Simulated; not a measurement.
A free zigzag chain of Mo atoms, off equilibrium:

```xyz
2
Lattice="12.5000 0.0000 0.0000 0.0000 11.0000 0.0000 0.0000 0.0000 3.7400" Properties=species:S:1:pos:R:3 pbc="T T T"
Mo     5.6450     5.5000     0.0000
Mo     6.8550     5.5000     1.8700
```
Starting moments (μB, in the order of the record's atoms Mo Mo): 2.0 2.0.

Calculation: PBE (plane waves to 420 eV, PAW). Mesh 1×1×82. Collinear spin, started with parallel moments. Isolated but for its images some 11 Å away. A hypothetical model. Values not marked SOC lack spin–orbit coupling. No Hubbard term is applied. Fermi–Dirac width 0.02 eV.

### Question
What forces act on the atoms (eV/Å, in the order given)?

### Answer
```
atom      Fx     Fy     Fz
----  ------  -----  -----
Mo1   -2.943  0.000  0.000
Mo2    2.943  0.000  0.000
```
